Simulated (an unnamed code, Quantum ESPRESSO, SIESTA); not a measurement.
## Code comparison for NbN (Fm-3m, 2 atoms in the cell)

Self-consistent single point.

```yaml
crystal:
  lattice:
    - [0.00000, 2.19500, 2.19500]
    - [2.19500, 0.00000, 2.19500]
    - [2.19500, 2.19500, 0.00000]
  atoms:
    - { symbol: Nb, position: [0.00000, 0.00000, 0.00000] }
    - { symbol: N, position: [0.50000, 0.50000, 0.50000] }
```

All programs got the same cell, k-point mesh and kind of occupations (in the unnamed code's words: kpoints.mp_grid.grid = 17 17 17; scf.occupations.method = gaussian; scf.occupations.width = 0.136 eV); potentials, basis and cutoffs are each program's usual ones.

| code | model | pressure (GPa) | k-points | cutoff |
|---|---|---|---|---|
| unnamed code | PBE, default PAW files | 6.45 | 165 | default |
| Quantum ESPRESSO | PBE, PseudoDojo standard norm-conserving (PBE) pseudopotentials | 7.21 | 165 | 85 Ry |
| SIESTA | GGA PBE, numerical atomic orbitals DZP, PseudoDojo PBE standard norm-conserving potentials (rewritten from UPF to PSML) | 13.37 | 2457 | grid 300 Ry |

The spread over the programs that give each value: pressure within 6.92 GPa.

The starting cell has typed, rounded lattice constants, without a prior relaxation at this level. On the unnamed code's run: Spin polarisation is off. In the base run, with a pressure of about 7 GPa the cell is away from its equilibrium volume at this level.

Question: Why do the programs differ, and what cannot be compared?

Answer: Differences of this kind can come from the potentials, where these differ, and from what each basis and cutoff leave unconverged. The zero of total energies and Fermi levels follows the potentials and each program's conventions, so they are not compared here. SIESTA uses small atom-centred bases, whose incompleteness enters pressures, forces and empty levels differently from a plane-wave cutoff. The unnamed code's pressure is given at a fixed set of plane waves, as the other plane-wave codes print theirs; with its correction for the finite basis it is 6.88 GPa (the shift of 0.43 GPa shows how far the cutoff is from converged). The programs reduce the same mesh by symmetry to different extents, which changes the work and not the result. In the pressure, SIESTA (by 6.55) lies more than 1 GPa from the median of the plane-wave programs.

Left out of this page: ABINIT (with a known weakness of the program); GPAW, Elk and FLEUR (not drawn, or without a comparable value).

The unnamed code is a first-principles code.

Keys are those of the unnamed code.
